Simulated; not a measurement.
A slab with vacuum along the third vector:

```yaml
crystal:
  lattice:
    - [2.48857, 0.00000, 0.00000]
    - [-1.24429, 2.15517, 0.00000]
    - [0.00000, 0.00000, 20.50000]
  atoms:
    - { symbol: Ni, position: [0.33333, 0.66667, 0.40224] }
    - { symbol: Ni, position: [0.66667, 0.33333, 0.50000] }
    - { symbol: Ni, position: [0.00000, 0.00000, 0.59776] }
```

Slab: 3 atoms, 4.1 Å thick at the start (thin: gaps and levels are the slab's own); k 17x17x1, smearing 0.1 eV, dipole-corrected; all atoms relaxed; symmetry of the start imposed; spin-polarised, no spin-orbit, no U.

Question: Estimate the work function of the top face that PBE returns for this input.

Answer: 5.05 eV

Question: Predict the surface energy (mean of both faces) from PBE.

Answer: 1.94 J/m²
